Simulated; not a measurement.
A structure of GaSe on WS2 (WS2 trigonal-prismatic (1H); layers strained to one cell) off equilibrium:

```
CELL_PARAMETERS angstrom
     11.39123     0.00000     0.00000
     -5.69561     9.86509     0.00000
      0.00000     0.00000    29.14000
ATOMIC_POSITIONS crystal
  S  0.20513 0.71795 0.30885
  S  0.28205 0.48718 0.30885
  S  0.51282 0.79487 0.30885
  S  0.12820 0.94872 0.30885
  S  0.35897 0.25641 0.30885
  S  0.58974 0.56410 0.30885
  S  0.82051 0.87179 0.30885
  S  0.43590 0.02564 0.30885
  S  0.66667 0.33333 0.30885
  S  0.89744 0.64103 0.30885
  S  0.74359 0.10256 0.30885
  S  0.97436 0.41026 0.30885
  S  0.05128 0.17949 0.30885
  W  0.25641 0.89744 0.36273
  W  0.33333 0.66667 0.36273
  W  0.56410 0.97436 0.36273
  W  0.17949 0.12821 0.36273
  W  0.41026 0.43590 0.36273
  W  0.64103 0.74359 0.36273
  W  0.87179 0.05128 0.36273
  W  0.48718 0.20513 0.36273
  W  0.71795 0.51282 0.36273
  W  0.94872 0.82051 0.36273
  W  0.79487 0.28205 0.36273
  W  0.02564 0.58974 0.36273
  W  0.10256 0.35897 0.36273
  S  0.20513 0.71795 0.41661
  S  0.28205 0.48718 0.41661
  S  0.51282 0.79487 0.41661
  S  0.12820 0.94872 0.41661
  S  0.35897 0.25641 0.41661
  S  0.58974 0.56410 0.41661
  S  0.82051 0.87179 0.41661
  S  0.43590 0.02564 0.41661
  S  0.66667 0.33333 0.41661
  S  0.89744 0.64103 0.41661
  S  0.74359 0.10256 0.41661
  S  0.97436 0.41026 0.41661
  S  0.05128 0.17949 0.41661
  Se 0.00000 0.00000 0.52642
  Se 0.00000 0.33333 0.52642
  Se 0.00000 0.66667 0.52642
  Se 0.33333 0.00000 0.52642
  Se 0.33333 0.33333 0.52642
  Se 0.33333 0.66667 0.52642
  Se 0.66667 0.00000 0.52642
  Se 0.66667 0.33333 0.52642
  Se 0.66667 0.66667 0.52642
  Ga 0.11111 0.88889 0.56658
  Ga 0.11111 0.22222 0.56658
  Ga 0.11111 0.55556 0.56658
  Ga 0.44444 0.88889 0.56658
  Ga 0.44444 0.22222 0.56658
  Ga 0.44444 0.55556 0.56658
  Ga 0.77778 0.88889 0.56658
  Ga 0.77778 0.22222 0.56658
  Ga 0.77778 0.55556 0.56658
  Ga 0.11111 0.88889 0.65100
  Ga 0.11111 0.22222 0.65100
  Ga 0.11111 0.55556 0.65100
  Ga 0.44444 0.88889 0.65100
  Ga 0.44444 0.22222 0.65100
  Ga 0.44444 0.55556 0.65100
  Ga 0.77778 0.88889 0.65100
  Ga 0.77778 0.22222 0.65100
  Ga 0.77778 0.55556 0.65100
  Se 0.00000 0.00000 0.69115
  Se 0.00000 0.33333 0.69115
  Se 0.00000 0.66667 0.69115
  Se 0.33333 0.00000 0.69115
  Se 0.33333 0.33333 0.69115
  Se 0.33333 0.66667 0.69115
  Se 0.66667 0.00000 0.69115
  Se 0.66667 0.33333 0.69115
  Se 0.66667 0.66667 0.69115
```

The numbers are results of PBE+D3(BJ) (plane waves to 420 eV, PAW), not measurements. Spin–orbit coupling is left out. Its k-point mesh 3×3×1, Fermi–Dirac width 0.01 eV. A dipole correction is on.

Problem. What forces act on the atoms (eV/Å, in the order given)?

Solution. 
| atom | Fx | Fy | Fz |
|---|---|---|---|
| S1 | -0.001 | 0.001 | -0.115 |
| S2 | 0.000 | -0.001 | -0.115 |
| S3 | 0.001 | 0.001 | -0.115 |
| S4 | -0.001 | 0.001 | -0.118 |
| S5 | 0.001 | -0.001 | -0.122 |
| S6 | 0.003 | -0.002 | -0.121 |
| S7 | 0.001 | 0.000 | -0.118 |
| S8 | 0.000 | 0.003 | -0.121 |
| S9 | 0.000 | 0.000 | -0.131 |
| S10 | -0.002 | -0.001 | -0.122 |
| S11 | 0.000 | 0.002 | -0.122 |
| S12 | -0.003 | -0.002 | -0.121 |
| S13 | -0.001 | -0.001 | -0.118 |
| W14 | 0.010 | 0.010 | 0.042 |
| W15 | 0.000 | 0.000 | 0.041 |
| W16 | 0.017 | 0.019 | 0.021 |
| W17 | 0.010 | -0.003 | 0.049 |
| W18 | 0.008 | -0.024 | 0.021 |
| W19 | 0.004 | -0.014 | 0.042 |
| W20 | -0.002 | 0.010 | 0.049 |
| W21 | 0.022 | 0.001 | -0.011 |
| W22 | -0.010 | -0.020 | -0.011 |
| W23 | -0.008 | -0.007 | 0.049 |
| W24 | -0.012 | 0.019 | -0.011 |
| W25 | -0.025 | 0.005 | 0.021 |
| W26 | -0.014 | 0.004 | 0.042 |
| S27 | -0.003 | 0.016 | 0.155 |
| S28 | -0.012 | -0.011 | 0.155 |
| S29 | 0.016 | -0.005 | 0.155 |
| S30 | 0.025 | -0.011 | 0.133 |
| S31 | 0.055 | -0.058 | -0.014 |
| S32 | -0.035 | -0.088 | -0.007 |
| S33 | -0.022 | -0.016 | 0.133 |
| S34 | 0.094 | 0.014 | -0.007 |
| S35 | 0.000 | 0.000 | -0.258 |
| S36 | -0.078 | -0.019 | -0.014 |
| S37 | 0.023 | 0.077 | -0.014 |
| S38 | -0.059 | 0.074 | -0.007 |
| S39 | -0.003 | 0.027 | 0.133 |
| Se40 | 0.000 | 0.000 | 0.014 |
| Se41 | 0.067 | -0.060 | 0.090 |
| Se42 | 0.078 | 0.007 | 0.091 |
| Se43 | -0.085 | -0.028 | 0.090 |
| Se44 | -0.045 | 0.064 | 0.091 |
| Se45 | 0.000 | 0.000 | 0.007 |
| Se46 | -0.033 | -0.071 | 0.091 |
| Se47 | 0.000 | 0.000 | 0.275 |
| Se48 | 0.018 | 0.088 | 0.090 |
| Ga49 | 0.010 | 0.010 | 0.076 |
| Ga50 | -0.014 | 0.003 | 0.076 |
| Ga51 | 0.004 | 0.018 | 0.064 |
| Ga52 | 0.014 | -0.012 | 0.064 |
| Ga53 | -0.007 | -0.004 | 0.075 |
| Ga54 | -0.018 | -0.006 | 0.064 |
| Ga55 | 0.004 | -0.014 | 0.076 |
| Ga56 | 0.007 | -0.004 | 0.075 |
| Ga57 | 0.000 | 0.008 | 0.075 |
| Ga58 | -0.009 | -0.001 | -0.080 |
| Ga59 | 0.005 | -0.007 | -0.080 |
| Ga60 | 0.003 | -0.005 | -0.074 |
| Ga61 | -0.006 | 0.000 | -0.074 |
| Ga62 | -0.007 | -0.003 | -0.070 |
| Ga63 | 0.003 | 0.005 | -0.074 |
| Ga64 | 0.004 | 0.008 | -0.080 |
| Ga65 | 0.006 | -0.004 | -0.070 |
| Ga66 | 0.001 | 0.007 | -0.070 |
| Se67 | 0.000 | 0.000 | -0.008 |
| Se68 | 0.000 | 0.001 | -0.016 |
| Se69 | 0.002 | -0.005 | -0.016 |
| Se70 | 0.001 | 0.000 | -0.016 |
| Se71 | 0.003 | 0.004 | -0.016 |
| Se72 | 0.000 | 0.000 | -0.015 |
| Se73 | -0.005 | 0.000 | -0.016 |
| Se74 | 0.000 | 0.000 | -0.024 |
| Se75 | 0.000 | 0.000 | -0.016 |
